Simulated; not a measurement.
**(AlP)4/(MgS)4 wurtzite (10-10) superlattice on AlP (AlP and MgS held in this type, which need not be the stable form)**

A (10-10) superlattice of 4 layers of AlP and 4 of MgS (both in the wurtzite type), in-plane lattice that of AlP; the cell holds Al8P8Mg8S8 (AlP and MgS held in this type, which need not be the stable form). Offsets are the edge of MgS less that of AlP.

Methods: PBE (plane waves to 420 eV, PAW); HSE06 (plane waves to 420 eV, PAW). Geometries and values that name no level are of the first. Spin–orbit coupling is left out; PBE gaps are too small against experiment. Its k-point mesh 6×4×1, Fermi–Dirac width 0.01 eV. HSE06 ran on meshes of its own (5×3×3); its edges and gaps are taken over the mesh and over extra points off it, mostly where PBE has its edges.

- period = 27.93 Å
- in-plane lattice vector = 3.888 Å
- strain of bulk MgS held on this lattice, in plane and along the normal = -4.11 and -1.71 %, then +3.01 %
- PBE gap of the superlattice over the mesh and listed points off it = 2.11 eV
- valence offset, MgS less AlP (PBE) = -1.52 eV
- valence offset, MgS less AlP (HSE06 edges on the PBE line-up) = -1.78 eV

```xyz
32
Lattice="3.8880 0.0000 0.0000 0.0000 6.3820 0.0000 0.0000 0.0000 27.9345" Properties=species:S:1:pos:R:3 pbc="T T T"
Al     0.0000    -0.0248     0.0923
P      0.0000     2.3250     0.0824
Al     1.9440     3.0746     1.2040
P      1.9440     5.4789     1.1397
Al     1.9440    -0.0901     3.3960
P      1.9440     2.2995     3.4536
Al     0.0000     3.0956     4.5667
P      0.0000     5.4885     4.5132
Al     0.0000    -0.0954     6.7596
P      0.0000     2.2975     6.8131
Al     1.9440     3.1009     7.9303
P      1.9440     5.4905     7.8727
Al     1.9440    -0.1163    10.1223
P      1.9440     2.2879    10.1866
Al     0.0000     3.1662    11.2340
P      0.0000     5.5160    11.2439
Mg     0.0000     0.0060    13.5912
S      0.0000     2.4908    13.4910
Mg     1.9440     3.2804    14.7756
S      1.9440     5.7134    14.9168
Mg     1.9440     0.0764    17.2446
S      1.9440     2.5255    17.1186
Mg     0.0000     3.2691    18.4005
S      0.0000     5.7163    18.5184
Mg     0.0000     0.0781    20.8603
S      0.0000     2.5253    20.7424
Mg     1.9440     3.2674    22.0161
S      1.9440     5.7165    22.1422
Mg     1.9440     0.0894    24.4852
S      1.9440     2.5224    24.3440
Mg     0.0000     3.1969    25.6696
S      0.0000     5.6817    25.7698
```
